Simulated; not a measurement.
Data:

Host crystal: monolayer 1H WS2, with a band gap (PBE, scalar-relativistic without spin-orbit coupling).

End structure of N2 on monolayer 1H WS2, one in a 3x3 cell, started at the site 'hollow S-S-S':

```xyz
29
Lattice="9.5622 0.0000 0.0000 -4.7811 8.2811 0.0000 0.0000 0.0000 22.5000" Properties=species:S:1:pos:R:3 pbc="T T T"
W     -0.0012     1.8404    11.2501
W     -1.5942     4.6009    11.2505
W     -3.1879     7.3613    11.2504
W      3.1877     1.8408    11.2485
W      1.5937     4.6006    11.2500
W     -0.0005     7.3613    11.2505
W      6.3742     1.8406    11.2484
W      4.7808     4.6001    11.2485
W      3.1867     7.3620    11.2501
S      1.5946     0.9219    12.8146
S     -0.0003     3.6804    12.8169
S     -1.5945     6.4413    12.8175
S      4.7809     0.9211    12.8159
S      3.1877     3.6803    12.8158
S      1.5936     6.4411    12.8169
S      7.9660     0.9215    12.8154
S      6.3739     3.6802    12.8159
S      4.7801     6.4392    12.8146
S      1.5928     0.9202     9.6836
S     -0.0005     3.6808     9.6841
S     -1.5942     6.4412     9.6844
S      4.7807     0.9195     9.6826
S      3.1866     3.6809     9.6824
S      1.5932     6.4412     9.6841
S      7.9682     0.9203     9.6825
S      6.3752     3.6811     9.6826
S      4.7805     6.4416     9.6836
N      0.0356    -0.0206    15.9339
N      0.8162    -0.4712    16.5686
```

Set-up: 29 atoms; mesh 2x2x1; 0.01 eV smearing; dipole correction on; 1 atoms held, the rest relaxed; held to the part of the start's symmetry that mesh and held atoms allow; no spin, no spin-orbit, no U. At the end no host atom lies within bonding distance. In D3-corrected PBE it is, or lies within 0.03 eV of, the lowest of the starts that converged.

A negative adsorption energy means that the adsorbate is more stable on the surface than in its reference.

### Question
Give the change of the step from the bottom to the top vacuum level, against the clean slab at the level PBE with D3(BJ) dispersion.

### Answer
-0.013 eV

### Question
What adsorption energy against N2(g) does PBE with D3(BJ) dispersion give?

### Answer
-2.6 kcal/mol
